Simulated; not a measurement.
```
CELL_PARAMETERS angstrom
     14.00000     0.00000     0.00000
      0.00000    11.00000     0.00000
      0.00000     0.00000     3.16001
ATOMIC_POSITIONS crystal
  Sc 0.41210 0.50000 0.00000
  Sc 0.58790 0.50000 0.50000
```

Calculation: PBE (plane waves to 420 eV, PAW). Mesh 1×1×100. Collinear spin, started with parallel moments, and moments remain. Periodic along z alone, with about 11 Å of vacuum beside it. A model structure. It keeps the symmetry and period of its start, so it need not be a minimum against all distortions. Pairing along the axis, which can open a gap, is among the distortions not tried. Fermi–Dirac width 0.02 eV.

Question: Say what this body is, and give its properties.

Answer: Free triangular strip chain of Sc atoms. A hypothetical model. The antiparallel start did not keep its order: it ended with unequal moments on the two atoms, about 0.35 and −0.07 μB, so its energy is not that of a true antiparallel state.
```
Quantity                                                                           Result
---------------------------------------------------  ------------------------------------
net spin moment                                                          2.00 μB a period
energy from an antiparallel start, same geometry     +93 meV a period, net moment 0.43 μB
PBE gap                                                              none (under 0.01 eV)
work function (PBE)                                                               3.12 eV
```
